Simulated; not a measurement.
```yaml
crystal:
  lattice:
    - [0.39710, 5.72729, 5.71498]
    - [5.82932, 0.25117, 5.82875]
    - [5.71478, 5.72716, 0.39772]
  atoms:
    - { symbol: Ga, position: [0.97005, 0.01352, 0.97079] }
    - { symbol: Ga, position: [0.04426, 0.00181, 0.54424] }
    - { symbol: Ga, position: [0.94216, 0.54986, 0.02139] }
    - { symbol: Ga, position: [0.02698, 0.44418, 0.52690] }
    - { symbol: Ga, position: [0.53804, 0.97796, 0.03797] }
    - { symbol: Ga, position: [0.47091, 0.01354, 0.46994] }
    - { symbol: Ga, position: [0.49144, 0.40806, 0.99137] }
    - { symbol: Ga, position: [0.52145, 0.54985, 0.44220] }
    - { symbol: Bi, position: [0.09606, 0.13550, 0.12770] }
    - { symbol: N, position: [0.12967, 0.12140, 0.62958] }
    - { symbol: As, position: [0.12250, 0.61479, 0.13614] }
    - { symbol: As, position: [0.12599, 0.63227, 0.62587] }
    - { symbol: N, position: [0.62314, 0.10681, 0.12315] }
    - { symbol: Bi, position: [0.62781, 0.13550, 0.59599] }
    - { symbol: N, position: [0.63792, 0.68345, 0.13789] }
    - { symbol: As, position: [0.63623, 0.61486, 0.62244] }
```

Methods: PBE (plane waves to 420 eV, PAW); PBE with spin-orbit coupling (plane waves to 420 eV, PAW). Geometries and values that name no level are of the first. Values not marked SOC have no spin–orbit coupling. Its k-point mesh 4×4×4, Fermi–Dirac width 0.01 eV.

Problem. Give the composition and order of this alloy cell, and its volume, bond lengths and gap.

Solution. A 16-atom cell of Ga(As,N,Bi) started in the zinc blende structure, site fractions As 0.375, N 0.375, Bi 0.250, short-range order -0.14 among the nearest mixed sites of the first mixed sublattice (0 is random, a negative value favours unlike neighbours), space group Cm at the end, its cell sheared by up to 5° against the end member's.
```
Property                                                                                                                                                                                                                              Value
---------------------------------------------------------  --------------------------------------------------------------------------------------------------------------------------------------------------------------------------------
volume per atom                                                                                                                                                                                                                    21.68 Å³
As–Ga bonds (within 1.22 times the sum of covalent radii)                                                                                                                                      2.504 Å on average, from 2.406 to 2.681 (12)
Ga–N bonds (within 1.22 times the sum of covalent radii)                                                                                                                                       2.042 Å on average, from 1.895 to 2.172 (11)
Bi–Ga bonds (within 1.22 times the sum of covalent radii)                                                                                                                                       2.757 Å on average, from 2.684 to 2.821 (8)
check of the structure type                                not passed: over a tenth of the atoms count other neighbours than the ideal type within 1.2 times their shortest bond (scaled by covalent radii), so no mixing enthalpy is given
PBE gap over the mesh and listed points off it                                                                                                                                                                          closed or nearly so
PBE+SOC gap over the mesh and listed points off it                                                                                                                                                                      closed or nearly so
```
